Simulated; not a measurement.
Defect: Zn-vacancy pair (Zn on one host Ru site, one Ru site vacant) in hcp Ru, neutral cell. The step: direct exchange of Zn with the vacancy (Zn-vacancy distance between ideal sites 2.72 Å throughout); the atom moves 2.59 Å along (-0.95, 0.00, 0.00) of the unit cell; the moving atom starts with neighbours 2 Ru at 2.67, 4 Ru at 2.69, Ru at 2.74, Ru at 2.75, 2 Ru at 2.77, Ru at 2.82 Å and ends with 2 Ru at 2.67, 4 Ru at 2.69, Ru at 2.74, Ru at 2.75, 2 Ru at 2.77, Ru at 2.82 Å. A PBE band (plane-wave PAW, a 2×2×2 k-point mesh shifted by half a step along c, 36 host sites, 17 SCF runs with any check of the saddle's order, static, no finite-size correction) gives a forward barrier of 0.77 eV. The saddle point's order was not checked, and it lies on a symmetry element of the cell, where a band can be held. Forms of the defect that were not tried may lie lower. The start lies 0.11 eV above the lowest site run (PBE).

Single points at the band's start and saddle point can refine it. Rough cost of one point, in units of the band's mean SCF on the same machine:

| Level | Cost of one point |
|---|---|
| PBE, a 4×4×4 k-point mesh shifted by half a step along c | about 6 |
| r2SCAN at 500 eV, a 2×2×2 k-point mesh shifted by half a step along c | under 2 |

### Question
Which of these move the barrier by more than 0.1 eV, and how far does each move it?

### Answer
Not one does. PBE, a 4×4×4 k-point mesh shifted by half a step along c: +0.01 eV; r2SCAN at 500 eV, a 2×2×2 k-point mesh shifted by half a step along c: -0.03 eV. Each functional is compared with PBE at the same k-points.

The program is a code for electronic structure.
